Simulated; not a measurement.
## Effect of P on a Al site on LaAlO3

The parent structure is a 20-atom supercell of LaAlO3 in the cubic perovskite structure (space group Pm-3m, No. 221; a = 3.7869 Å) at its relaxed geometry.

The change: a neutral P on a Al site, atoms relaxed at fixed cell, starting from a slightly rattled geometry.

Method: r2SCAN (plane waves to 500 eV, PAW, no spin-orbit coupling). Settings: 5×5×5 k-points, 0.01 eV Fermi–Dirac smearing.

```json
[
 {"quantity": "pressure", "base": "0.0 GPa", "changed": "11.4 GPa", "shift": "+11.4 GPa"},
 {"quantity": "gap of the supercell", "base": "4.02 eV", "changed": "1.30 eV", "shift": "-2.72 eV"},
 {"quantity": "total moment of the cell", "base": "–", "changed": "0.0 μB", "shift": "–"},
 {"quantity": "largest displacement of a host atom from its site in the perfect cell", "base": "–", "changed": "0.42 Å", "shift": "–"},
 {"quantity": "shift of the substituted atom off its lattice site", "base": "–", "changed": "0.42 Å", "shift": "–"}
]
```

Final structure:

```
La4Al3PO12
1.0
    3.78694    -3.78694    -3.78694
   -3.78694     3.78694    -3.78694
    3.78694     3.78694     3.78694
La P Al O
4 1 3 12
Direct
  0.48957   0.49823   0.98392
  0.00513   0.01560   0.01629
  0.04346   0.49027   0.49087
  0.48960   0.98336   0.49890
  0.55783   0.50393   0.50446
  0.99135   0.98715   0.50031
  0.99133   0.49972   0.98778
  0.49848   0.01048   0.01112
  0.23102   0.48095   0.19344
  0.73849   0.97779   0.24092
  0.75777   0.52277   0.75546
  0.24383   0.02768   0.78653
  0.75710   0.75511   0.52298
  0.23150   0.19266   0.48191
  0.24439   0.78623   0.02916
  0.73795   0.24013   0.97772
  0.56895   0.28993   0.29018
  0.97692   0.71679   0.25622
  0.97746   0.25594   0.71763
  0.47534   0.76586   0.76677
```

The magnetic state is the one reached from the starting moments; the real material's order can differ, and small cells can't hold many antiferromagnetic ones. The cell is small, so the values are those of an ordered compound at a high defect concentration; dilute-limit values will differ. Seeded moments were not kept for P on a Al site. Many cubic perovskites are stable only at high temperature; tilts and polar distortions were not tested. The defect cell is spin-polarised and ends with 0.0 μB.

The program is a first-principles code.
